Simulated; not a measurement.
Consider Sc in the hcp (Mg type) structure (space group P6_3/mmc, No. 194).

```
Sc
1.0
    3.31943     0.00000     0.00000
   -1.65971     2.87471     0.00000
    0.00000     0.00000     5.16637
Sc
2
Direct
  0.33333   0.66667   0.75000
  0.66667   0.33333   0.25000
```

Cartesian axes are those of the cell as printed.

Calculations: PBE (PAW; 420 eV plane waves; without spin-orbit coupling).

For the base:

```
Item                            Result
-----------------------------  -------
Shortest interatomic distance  3.216 Å
Pressure                       0.0 GPa
```

It is then changed as follows: the symmetric strain tensor [0.0017 -0.0032 -0.0033; -0.0032 0.0069 -0.0032; -0.0033 -0.0032 -0.0069], atoms relaxed at fixed cell.

Q: What does the calculation give for the energy relative to the base after the change?

A: The energy grows by 0.9 meV/atom.

Q: Predict the new shortest interatomic distance.

A: The shortest interatomic distance drops by 0.021 Å, from 3.216 Å to 3.195 Å.

Q: What does the calculation give for the pressure after the change?

A: The pressure (mean of the normal stresses, compression positive) is nearly the same (0.0 GPa against -0.1 GPa).

Without a gap, meshes like the base's 16×16×9 leave anisotropic stresses uncertain by several tenths of a GPa, and small strain energies with them. No phonon test of stability was made. The final runs are not spin-polarised.
